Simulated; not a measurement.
**A computed series for SiO2: pressure series**

The parent structure is SiO₂ in the rutile structure (space group P4_2/mnm, No. 136).

```
CELL_PARAMETERS angstrom
      4.23608     0.00000     0.00000
      0.00000     4.23608     0.00000
      0.00000     0.00000     2.69045
ATOMIC_POSITIONS crystal
  Si 0.00000 0.00000 0.00000
  Si 0.50000 0.50000 0.50000
  O  0.30698 0.30698 0.00000
  O  0.80698 0.19302 0.50000
  O  0.19302 0.80698 0.50000
  O  0.69302 0.69302 0.00000
```

Cell and atoms are relaxed at each pressure.

Level of theory: PBE, no spin-orbit coupling.

```tsv
pressure (GPa)	volume per atom (Å³/atom)
-2	8.111
-1	8.078
0	8.046
0.9	8.019
2.1	7.983
4.5	7.914
9	?
15	7.651
22.5	7.491
```

**Question.** Fit the third-order Birch–Murnaghan form P(V) = (3B₀/2)[(V₀/V)^(7/3) − (V₀/V)^(5/3)]·[1 + (3/4)(B₀′ − 4)((V₀/V)^(2/3) − 1)] (squares taken in P) to the rows shown and predict the withheld row.

**Answer.** Least squares on the printed values gives V₀ = 8.047 Å³/atom, B₀ = 259 GPa, B₀′ = 5.4; this predicts 7.794 Å³/atom, and the run gives 7.795 Å³/atom, in agreement.

Measured bulk modulus of stishovite, the rutile-structure high-pressure form of SiO2 (quartz is far softer): 309.9 GPa (room temperature; as listed in arXiv:1001.2066); the computed value is for a static lattice, so the two differ by thermal effects too.

Load acts through the strain it causes; cell and atoms are relaxed under it. Stability against distortions was not tested. Competing high-pressure phases were not computed.
